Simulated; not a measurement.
Start of a relaxation of (Ta,W)N alloy cell TaWN2 (rock salt start), prepared with a machine-learned potential:

```yaml
crystal:
  lattice:
    - [0.00000, 4.39498, 4.39498]
    - [4.39498, 0.00000, 4.39498]
    - [4.39498, 4.39498, 0.00000]
  atoms:
    - { symbol: Ta, position: [0.00000, 0.00000, 0.00000] }
    - { symbol: W, position: [0.00000, 0.00000, 0.50000] }
    - { symbol: W, position: [0.00000, 0.50000, 0.00000] }
    - { symbol: W, position: [0.00000, 0.50000, 0.50000] }
    - { symbol: Ta, position: [0.50000, 0.00000, 0.00000] }
    - { symbol: Ta, position: [0.50000, 0.00000, 0.50000] }
    - { symbol: Ta, position: [0.50000, 0.50000, 0.00000] }
    - { symbol: W, position: [0.50000, 0.50000, 0.50000] }
    - { symbol: N, position: [0.26208, 0.24597, 0.24597] }
    - { symbol: N, position: [0.25403, 0.23792, 0.75403] }
    - { symbol: N, position: [0.25403, 0.75403, 0.23792] }
    - { symbol: N, position: [0.25403, 0.75403, 0.75403] }
    - { symbol: N, position: [0.74597, 0.24597, 0.24597] }
    - { symbol: N, position: [0.74597, 0.24597, 0.76208] }
    - { symbol: N, position: [0.74597, 0.76208, 0.24597] }
    - { symbol: N, position: [0.73792, 0.75403, 0.75403] }
```

The numbers are results of PBE (plane waves to 420 eV, PAW), not measurements. Scalar-relativistic, without spin–orbit coupling; the runs are not spin-polarised. Its k-point mesh 5×5×5, Fermi–Dirac width 0.05 eV.

Held fixed: nothing of the cell; free forces relaxed under 0.03 eV/Å.

Task: What does it relax into, and how much energy is released?

Result: The energy falls by 0.225 eV, and the end has space group Fd-3m, which the start had and the run cannot lower.

```yaml
crystal:
  lattice:
    - [0.00000, 4.38463, 4.38463]
    - [4.38463, 0.00000, 4.38463]
    - [4.38463, 4.38463, 0.00000]
  atoms:
    - { symbol: Ta, position: [0.00000, 0.00000, 0.00000] }
    - { symbol: W, position: [0.00000, 0.00000, 0.50000] }
    - { symbol: W, position: [0.00000, 0.50000, 0.00000] }
    - { symbol: W, position: [0.00000, 0.50000, 0.50000] }
    - { symbol: Ta, position: [0.50000, 0.00000, 0.00000] }
    - { symbol: Ta, position: [0.50000, 0.00000, 0.50000] }
    - { symbol: Ta, position: [0.50000, 0.50000, 0.00000] }
    - { symbol: W, position: [0.50000, 0.50000, 0.50000] }
    - { symbol: N, position: [0.24877, 0.25041, 0.25041] }
    - { symbol: N, position: [0.24959, 0.25123, 0.74959] }
    - { symbol: N, position: [0.24959, 0.74959, 0.25123] }
    - { symbol: N, position: [0.24959, 0.74959, 0.74959] }
    - { symbol: N, position: [0.75041, 0.25041, 0.25041] }
    - { symbol: N, position: [0.75041, 0.25041, 0.74877] }
    - { symbol: N, position: [0.75041, 0.74877, 0.25041] }
    - { symbol: N, position: [0.75123, 0.74959, 0.74959] }
```
